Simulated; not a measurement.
A geometry from early in the relaxation of S on the (10-10) surface of alpha quartz (every outer O closed by H; a constructed slab, bottom: O), one in a cell of 28 Å², started at the site 'over H at depth 0.9 Å'.

Host crystal: alpha quartz, with a band gap (PBE, scalar-relativistic without spin-orbit coupling).

```
CELL_PARAMETERS angstrom
      5.02113     0.00000     0.00000
      0.00000     5.50951     0.00000
      0.00000     0.00000    32.00000
ATOMIC_POSITIONS crystal
  O  0.73222 0.43440 0.33274
  O  0.18872 0.17452 0.33877
  Si 0.97193 0.33966 0.36416
  O  0.13205 0.56374 0.38614
  O  0.79826 0.18610 0.39794
  O  0.54053 0.79351 0.42127
  Si 0.25024 0.67155 0.42963
  Si 0.75806 0.99574 0.43616
  O  0.04286 0.87273 0.44759
  O  0.27748 0.45484 0.46392
  O  0.65485 0.12984 0.47834
  Si 0.46616 0.33508 0.49962
  O  0.65435 0.54066 0.52092
  O  0.27754 0.21505 0.53530
  O  0.04239 0.79758 0.55174
  Si 0.75762 0.67443 0.56313
  Si 0.24999 0.99873 0.56965
  O  0.54010 0.87654 0.57808
  O  0.79781 0.48367 0.60129
  O  0.13212 0.10699 0.61312
  Si 0.97129 0.33046 0.63514
  O  0.18745 0.49521 0.66075
  O  0.73130 0.23547 0.66650
  H  0.78354 0.53833 0.30976
  H  0.36832 0.24292 0.33756
  H  0.36752 0.42770 0.66169
  H  0.78339 0.13579 0.68998
  S  0.36752 0.42770 0.70623
```

Set-up: 28 atoms, 12.2 Å thick at the start with caps and adatoms under the adsorbate (thin: gaps and levels are the slab's own); mesh 4x4x1; 0.01 eV smearing; dipole correction on; one frame; no symmetry held; spin-polarised, no spin-orbit, no U, no dispersion correction.

Task: Which of the free atoms feel forces over three tenths of the largest in PBE, and what are they? Held atoms (counted from 1): 1, 2, 3, 4, 5, 6, 7, 8, 9, 10, 11, 24, 25.

Result: 

```tsv
atom	Fx (eV/Å)	Fy	Fz
S28	-0.74	0.40	6.68
O22	-4.76	3.18	-2.31
H26	4.64	-1.48	-2.88
O23	2.51	-0.70	-1.72
Si21	-2.31	-1.77	0.21
```
